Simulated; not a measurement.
**AlNi3: magnetic orders**

Take AlNi3 in a hypothetical hexagonal structure (space group P6_3/mmc, No. 194; weakly magnetic (sensitive to the mesh)) as the base; the known Ni3Al phase is cubic (L1_2).

```xyz
8
Lattice="5.0044 0.0000 0.0000 -2.5022 4.3339 0.0000 0.0000 0.0000 4.0266" Properties=species:S:1:pos:R:3 pbc="T T T"
Al     2.5022     1.4446     1.0066
Al     0.0000     2.8893     3.0199
Ni     1.2337     0.7123     3.0199
Ni     1.2685     3.6216     1.0066
Ni     0.0000     1.4245     1.0066
Ni     2.5022     2.9094     3.0199
Ni     3.7707     0.7123     3.0199
Ni    -1.2685     3.6216     1.0066
```

Each order is relaxed in cell and atoms; arrows give the starting signs on the magnetic atoms.

Calculations: PBEsol (plane waves to 420 eV, PAW, without spin-orbit coupling).

```csv
case,c/a ratio,volume per atom
base,0.805,10.92 Å³
"↑↓↓↑↑↓ start, q = (0, 0, 0), 8 atoms",0.805,10.92 Å³
"↑↓↑↓↑↓ start, q = (0, 0, 0), 8 atoms",0.805,10.92 Å³
"↑↑↑↓↓↓ start, q = (0, 0, 0), 8 atoms",0.805,10.92 Å³
non-magnetic,0.804,10.91 Å³
```

The magnetic state is the one reached from the starting moments; the real material's order can differ, and small cells can't hold many antiferromagnetic ones. Stability against distortions was not tested. None of the three antiparallel starts kept its order: all ended in the same weak ferromagnetic state as the base, with about 0.17 μB on each Ni, so their equal rows show one state and not four orders. Another magnetic solution may exist. Spin-polarised in the final run: ↑↓↓↑↑↓ start, q = (0, 0, 0), 8 atoms, base, ↑↓↑↓↑↓ start, q = (0, 0, 0), 8 atoms and ↑↑↑↓↓↓ start, q = (0, 0, 0), 8 atoms; the other runs are not.

The program is a quantum-chemistry and plane-wave code.
